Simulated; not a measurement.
PBE against r2SCAN: Ca, Sc on a Ca site

Take a 12-atom supercell of Ca in the fcc (Cu type) structure (space group Fm-3m, No. 225; a = 5.526 Å) at its relaxed geometry as the base.

(Cell as relaxed with PBE.)

Levels (PAW, earlier PAW set): PBE (420 eV, no SOC); r2SCAN (500 eV, spin-orbit coupling left out).

Each level relaxes its own structure.

The change: a neutral Sc on a Ca site, atoms relaxed at fixed cell, starting from a slightly rattled geometry.

| quantity | PBE | r2SCAN |
|---|---|---|
| largest displacement of a host atom from its site in the perfect cell | 0.09 Å | ? |
| pressure | -0.8 GPa | ? |

Q: Predict the r2SCAN column.

A: 
- largest displacement of a host atom from its site in the perfect cell, r2SCAN: 0.09 Å
- pressure, r2SCAN: -0.9 GPa

The two agree on the largest displacement of a host atom from its site in the perfect cell. Neither level is exact; r2SCAN is the comparison here, not a measurement.

The cell is small, so the values are those of an ordered compound at a high defect concentration; dilute-limit values will differ. All final runs are without spin polarisation.
